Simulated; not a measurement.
The structure below was relaxed with r2SCAN (PAW; 500 eV plane waves; without spin-orbit coupling), at P = 1.8 GPa.

```xyz
2
Lattice="0.0000 2.2604 2.2604 2.2604 0.0000 2.2604 2.2604 2.2604 0.0000" Properties=species:S:1:pos:R:3 pbc="T T T"
P      3.3905     3.3905     3.3905
B      0.0000     0.0000     0.0000
```

**Question.** Find the space group and the Wyckoff positions.

**Answer.** Space group F-43m (No. 216); a = 4.521 Å, b = 4.521 Å, c = 4.521 Å, α = 90.00°, β = 90.00°, γ = 90.00°

```tsv
atom	site	symmetry	x	y	z
P	4c	-43m	0.2500	0.2500	0.2500
B	4a	-43m	0.0000	0.0000	0.0000
```

The site letters depend on the choice of origin and axes. In the cubic axes of the structure as given, P lies at (0.75, 0.75, 0.75), which is site 4d; turning the axes by 90° about one of them gives the equivalent description above, with P on 4c.

No symmetry-breaking start was tried, so stability is untested.
